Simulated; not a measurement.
Sn on the 1x1 (111) surface of fcc Al, one in a 2x2 cell, energies for each (28.3 Å²). Energies are against an atom of beta tin, without zero-point or thermal terms; each row is named by its start.

Level of theory: PBE (plane waves to 420 eV, PAW).

Slab: 17 atoms, 7.0 Å thick at the start under the adsorbate (thin: gaps and levels are the slab's own); k 6x6x1, smearing 0.1 eV, dipole-corrected; 8 atoms held, the rest relaxed; each run with such symmetry as its start has; spin-polarised, no spin-orbit, no U, no dispersion correction.

A negative adsorption energy means that the adsorbate is more stable on the surface than in its reference. Heights count from the host atoms within 0.3 Å of the top one.

| starting site | E_ads (eV) | height (Å) | nearest host atom (Å) | bonded to | Δ work function (eV) | lateral drift (Å) | moment (μB) |
|---|---|---|---|---|---|---|---|
| top Al | 0.68 | 2.05 | Al 2.63 | Al | 0.03 | 0.0 | 0.0 |
| hollow Al-Al-Al over Al at depth 2.3 Å | 0.07 | 2.20 | Al 2.78 | 3 Al | 0.18 | 0.0 | 0.0 |
| hollow Al-Al-Al over Al at depth 4.6 Å | 0.09 | 2.20 | Al 2.78 | 3 Al | 0.19 | 0.0 | 0.0 |
| bridge Al-Al (span 2.9 Å) | 0.13 | 2.17 | Al 2.73 | 2 Al | 0.13 | 0.0 | 0.0 |
